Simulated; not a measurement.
Here is the system:

```
Ge
1.0
    0.00000     2.85003     2.85003
    2.83664     0.00000     2.85003
    2.83664     2.85003     0.00000
Ge
2
Cartesian
  2.83664   2.85003   2.85003
  4.25496   4.27505   4.27505
```

No spin polarisation.

The values are results of DFT with PBE-D3(BJ), PAW potentials and a 420 eV plane-wave cutoff, without spin-orbit coupling, not measurements. Settings: 10×10×10 k-points, 0.05 eV Fermi–Dirac smearing.

### Question
What is the computed valence-band top at Γ (three highest filled levels, from the highest of them)?

### Answer
0.00, 0.00, -0.12 eV.

### Question
Predict the space group.

### Answer
I4_1/amd (No. 141).

### Question
What is the computed gap between filled and empty levels at Γ?

### Answer
Under 0.05 eV.

Relaxations can't break the symmetry they start with, and stability was not tested. The cell is diamond-structure germanium compressed slightly along x, with the other cell strains held at zero, which lowers its cubic symmetry to tetragonal. The bands at Γ are inverted, a failure of PBE: the s-like level that should be the conduction-band edge there lies below the p-like levels, at -0.12 eV. The tiny gap at Γ is only the strain splitting of the p-like levels. It isn't a true band gap: close to Γ, in directions perpendicular to x, these bands cross, so the cell is a semimetal at this level of theory. Real germanium has a clearly larger, indirect gap.
